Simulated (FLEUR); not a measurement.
Input and output of a self-consistent single point for Pd (Fm-3m, 1 atom in the cell) (FLEUR).

Method: FLEUR with PBE, all-electron FLAPW (FLEUR), scalar-relativistic valence.

The change in words: lattice scaled by 0.98. Reference geometry:
```
CELL_PARAMETERS angstrom
      0.00000     1.99195     1.99195
      1.99195     0.00000     1.99195
      1.99195     1.99195     0.00000
ATOMIC_POSITIONS crystal
  Pd 0.00000 0.00000 0.00000
```
Moments meant for the start (each program seeds them in its own way; μB, in the order of the atoms Pd): 1.0.

Reference input (self-consistent single point, DFT, PBE, all-electron FLAPW (FLEUR), scalar-relativistic valence): Kmax = 4 1/bohr; GmaxXC = 12 1/bohr; xcFunctional = pbe; jspins = 2; l_soc = F; mode = gauss; fermiSmearingEnergy = 0.00999582 Htr; mesh (inpgen div1-3) = 10 10 10; inpgen gamma flag = true; Gmax = 12 1/bohr; numbands = 0; maxIterBroyd = 15. This run's input differs from it in these lines:

```diff
@@ -3,5 +3,5 @@
 &input film=f /
-0.0000000000 3.7642342848 3.7642342848
-3.7642342848 -0.0000000000 3.7642342848
-3.7642342848 3.7642342848 -0.0000000000
+0.0000000000 3.6889494857 3.6889494857
+3.6889494857 0.0000000000 3.6889494857
+3.6889494857 3.6889494857 0.0000000000
 1.0
@@ -42,5 +42,5 @@
          <bravaisMatrix>
-            <row-1>    0.0000000000000000     3.7642342848000001     3.7642342848000001</row-1>
-            <row-2>    3.7642342848000001     0.0000000000000000     3.7642342848000001</row-2>
-            <row-3>    3.7642342848000001     3.7642342848000001     0.0000000000000000</row-3>
+            <row-1>    0.0000000000000000     3.6889494856999998     3.6889494856999998</row-1>
+            <row-2>    3.6889494856999998     0.0000000000000000     3.6889494856999998</row-2>
+            <row-3>    3.6889494856999998     3.6889494856999998     0.0000000000000000</row-3>
          </bravaisMatrix>
```

Output (repeated stretches shortened):

```
 Iteration:     1   Distance:      13.09657445 me/bohr^3
 Iteration:     2   Distance:      11.20968454 me/bohr^3
 Iteration:     3   Distance:       7.45466996 me/bohr^3
 Iteration:     4   Distance:       2.60670275 me/bohr^3
 Iteration:     5   Distance:       2.59393287 me/bohr^3
   [... 13 lines left out ...]
 Iteration:    19   Distance:       0.00004807 me/bohr^3
 Iteration:    20   Distance:       0.00001530 me/bohr^3
 Iteration:    21   Distance:       0.00001356 me/bohr^3
 Iteration:    22   Distance:       0.00000164 me/bohr^3
 Run finished successfully
 Stop message:
   Structural relaxation: Done

[file out, last iteration]
             iter=     23
[...]
          total density-effective poten   -8.2823092629E+03
          total charge density-energy d   -1.4420498448E+02
 Updated energy parameters for spin:           1
 Updated energy parameters for spin:           2
[...]
 fermi energy and band-weighting factors:

[...]
FERMIE:
          first approx. to ef    (T=0)  :   0.391250 htr   (energy of the highest occ. eigenvalue)
          number of occ. states  (T=0)  :        761
          first approx. to seigv (T=0)  :  -5.661401 htr
          sum of weights of occ. states :  16.006000
          sum of semicore charge        :   0.000000 e
          fermi energy=   0.39303 har   work function= -10.69482 ev
   [... lines left out ...]
          total moment                 =     0.00000
 Direct bandgap for spin            1 :    1.2666251531575079E-002  Htr
 Direct bandgap for spin            2 :    1.2666250755567710E-002  Htr
 ---->    free energy=                     -5047.0486681303 htr
   [... lines left out ...]
SPIN-1 FORCE FOR ATOM TYPE=  1  X=  0.000   Y=  0.000   Z=  0.000      FX_SP = 0.000000 FY_SP = 0.000000 FZ_SP = 0.000000
SPIN-2 FORCE FOR ATOM TYPE=  1  X=  0.000   Y=  0.000   Z=  0.000      FX_SP = 0.000000 FY_SP = 0.000000 FZ_SP = 0.000000
 ***** TOTAL FORCES ON ATOMS *****
 TOTAL FORCE FOR ATOM TYPE=  1  X=  0.000   Y=  0.000   Z=  0.000
                       FX_TOT= 0.000000 FY_TOT= 0.000000 FZ_TOT= 0.000000
 Structural relaxation: Done
```

The run converged in 22 iterations. FLEUR gives forces in its relaxation mode, with a further iteration, so its stop message speaks of a relaxation. Against the reference run the total energy falls by 1.1 meV/atom. With mode = gauss FLEUR prints TS = 0, so the log's "free energy" is the internal energy. At this broad smearing the missing entropy term can change with the lattice by as much as this small difference, which therefore doesn't settle which of the two lattices is lower in energy.

The starting cell comes from a database of computed structures (which also holds hypothetical and non-ambient phases and stackings), without a prior relaxation at this level. Its lattice was rescaled by a random factor within 2.5 % of one. For this run, on top of that: lattice scaled by 0.98. The starting moments vanished: the run ended non-magnetic. Values depend on the basis (sphere radii, cutoffs, local orbitals), which need not be converged. The log's line on a gap gives a spacing of levels on this mesh, which the program prints for metals too.

Cost on one core of a shared machine: roughly 40 s.
